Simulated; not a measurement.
## The (10-11) surface of quartz-type GeO2 (a metastable polymorph) in its 1x1 cell (cut with top plane O, bottom plane O), outermost plane spacing 0.45 Å in the ideal cut (in the relaxation 2 Ge–Ge, 4 Ge–O bonds formed; 2 Ge–O bonds broke)

Calculation: PBE (plane waves to 420 eV, PAW).

Model: 36-atom slab, Ge12O24, 12.9 Å thick at the start, 5x4x1 mesh, Fermi-Dirac 0.025 eV, dipole correction, all atoms relaxed; held to the start's symmetry, so lower structures may exist; no spin, no spin-orbit, no U.

| Item | Result |
|---|---|
| surface energy (mean of both faces) | 0.64 J/m^2 |
| surface energy before relaxation | 1.81 J/m² |
| ionisation potential (bulk valence edge below the top vacuum level) | 9.00 eV |
| electron affinity (the ionisation potential less the bulk band gap) | 5.78 eV |
| gap of the slab on its k-mesh | 3.08 eV |
| highest filled level below the top vacuum level | 8.19 eV |
| energy released by relaxation | 5.42 eV |
| cost | about 70 core-minutes (a rough figure) |
